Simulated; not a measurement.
Consider GaP in the zinc blende structure (space group F-43m, No. 216; a = 5.438 Å).

One thing is altered: In takes the place of Ga on all its sites; the structure is relaxed again.

Levels (PAW): PBEsol (420 eV, without spin-orbit coupling); r2SCAN (500 eV, no spin-orbit coupling); HSE06 (420 eV, scalar-relativistic without spin-orbit coupling).

One geometry, relaxed with PBEsol, under each level:

Notes on the quantities. hole mass: degenerate bands, along [100].

| level | band gap | lowest conduction level above the VBM at special points | electron mass | hole mass | pressure |
|---|---|---|---|---|---|
| PBEsol | 0.57 eV | Γ 0.57 eV; L 1.38 eV; X 1.65 eV; U 2.25 eV | 0.046 mₑ (at Γ) | 0.045, 0.43, 0.43 mₑ (at Γ) | 0.01 GPa |
| r2SCAN | 1.11 eV | Γ 1.11 eV; L 1.84 eV; X 2.02 eV; U 2.64 eV | 0.079 mₑ (at Γ) | 0.078, 0.43, 0.43 mₑ (at Γ) | 1.03 GPa |
| HSE06 | 1.45 eV | Γ 1.45 eV; L 2.23 eV; X 2.38 eV | – | – | – |

Single points use the geometry relaxed with PBEsol. Their cutoffs differ, which shifts pressures a little. Effective masses come from finite differences of ±0.01 Å⁻¹. No phonon test of stability was made.
